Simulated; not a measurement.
Start from MgS in the rock salt structure (space group Fm-3m, No. 225).

```
CELL_PARAMETERS angstrom
      0.00000     2.61483     2.61483
      2.61483     0.00000     2.61483
      2.61483     2.61483     0.00000
ATOMIC_POSITIONS crystal
  S  0.00000 0.00000 0.00000
  Mg 0.50000 0.50000 0.50000
```

Cartesian axes are those of the cell as printed.

All numbers come from plane-wave PAW DFT at the PBE level (unnamed code 420 eV), no spin-orbit coupling.

Strains are applied to the cell and any free atomic positions relax; under biaxial strain the out-of-plane vector relaxes too; under stress the whole cell relaxes.

One change was made to it. Results:

```tsv
quantity	base	after
smallest direct gap	3.60 eV	3.20 eV
shortest interatomic distance	2.615 Å	2.584 Å
```

What was done to the base?
A. biaxial strain −0.27 %, plane normal [110], relaxed out of plane
B. biaxial strain +1.18 %, plane normal [111], relaxed out of plane
C. strain tensor (xx, yy, zz, yz, xz, xy) = (+2.71, −0.68, +0.46, +0.07, −2.03, −1.16) %
D. uniaxial stress, 5 GPa tension along x
E. isotropic strain −2.62 %

D, uniaxial stress, 5 GPa tension along x. For comparison, the shortest interatomic distance in the other runs: strain tensor (xx, yy, zz, yz, xz, xy) = (+2.71, −0.68, +0.46, +0.07, −2.03, −1.16) % gives 2.597 Å; biaxial strain −0.27 %, plane normal [110], relaxed out of plane gives 2.608 Å; biaxial strain +1.18 %, plane normal [111], relaxed out of plane gives 2.630 Å; isotropic strain −2.62 % gives 2.546 Å.

Gaps are read on the SCF mesh and a high-symmetry path. Beyond what the load breaks, stability against distortions was not tested.
